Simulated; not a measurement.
Start from an 18-atom supercell of BaF₂ in the fluorite structure (space group Fm-3m, No. 225; a = 6.1947 Å) at its relaxed geometry.

Level of theory: Kohn–Sham DFT with the r2SCAN functional, run with PAW and 500 eV plane waves, without spin-orbit coupling.

Before the change:

| Property | Value |
|---|---|
| Mean distance from the defect site to its nearest host atoms | 2.68 Å |
| Pressure | 0.0 GPa |

Now apply this change: one Ba atom is replaced by Eu, atoms relaxed at fixed cell, starting from a slightly rattled geometry.

**Question.** What happens to the mean distance from the defect site to its nearest host atoms?

**Answer.** The mean distance from the defect site to its nearest host atoms falls by 0.09 Å (2.68 Å → 2.59 Å).

**Question.** What does the calculation give for the total moment of the cell after the change?

**Answer.** The total moment of the cell is 7.0 μB.

**Question.** Predict the new pressure.

**Answer.** The pressure goes from zero to -1.9 GPa.

**Question.** How does this affect the largest displacement of a host atom from its site in the perfect cell?

**Answer.** The largest displacement of a host atom from its site in the perfect cell comes out as 0.10 Å.

Other magnetic orders, which the real material may have, were not ruled out. The state of the 4f shell was not checked for lower solutions. In so small a cell the defect repeats every few ångströms: this is an ordered compound, not a dilute defect. The defect cell is spin-polarised and ends with 7.0 μB.
